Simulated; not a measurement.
Surface energy of the (011) surface of C54 TiSi2 in its 1x1 cell (cut with top plane 2 Si, bottom plane 2 Si), outermost plane spacing 0.97 Å in the ideal cut, worked from total energies, which count from the potentials' own zero.

Computed with PBE (plane waves to 420 eV, PAW).

Slab: 24 atoms, Si16Ti8, 10.9 Å thick at the start; k 8x7x1, smearing 0.1 eV, dipole-corrected; all atoms relaxed; held to the start's symmetry, so lower structures may exist; no spin, no spin-orbit, no U.

```tsv
quantity	value
slab, Si16Ti8	-30176.8346 eV
bulk cell, Si4Ti2, on the slab's in-plane mesh	-7545.9243 eV
area of one face	28.609 Å²
```

What surface energy follows, as the mean over the slab's two faces?

the slab holds N = 4 bulk cells, so E(slab) − N·E(bulk) = 6.863 eV. Divided by 2A = 57.22 Å² this is 119.9 meV/Å², and with 1 eV/Å² = 16.02 J/m², γ = 1.92 J/m².
